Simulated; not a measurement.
Consider Be2C (space group Fm-3m, No. 225).

```
CELL_PARAMETERS angstrom
      0.00000     2.15532     2.15532
      2.15532     0.00000     2.15532
      2.15532     2.15532     0.00000
ATOMIC_POSITIONS crystal
  Be 0.25000 0.25000 0.25000
  Be 0.75000 0.75000 0.75000
  C  0.00000 0.00000 0.00000
```

Cartesian axes are those of the cell as printed.

Computed with PBEsol, without spin-orbit coupling.

Perturbation: the cell is stretched by 1.50 % along z with no lateral relaxation; the atoms relax in the strained cell.

Predict the stress tensor and what it implies for the stiffness.

Stress of the strained cell less that of the base (GPa, compression positive):
```
  -0.23    0.00    0.00
   0.00   -0.23    0.00
   0.00    0.00   -8.46
```

Then −Δσ_ii/ε with ε = 0.0150 gives secant stiffness values (nonlinear terms included at this strain): C33 ≈ 564 GPa.

No phonon test of stability was made.
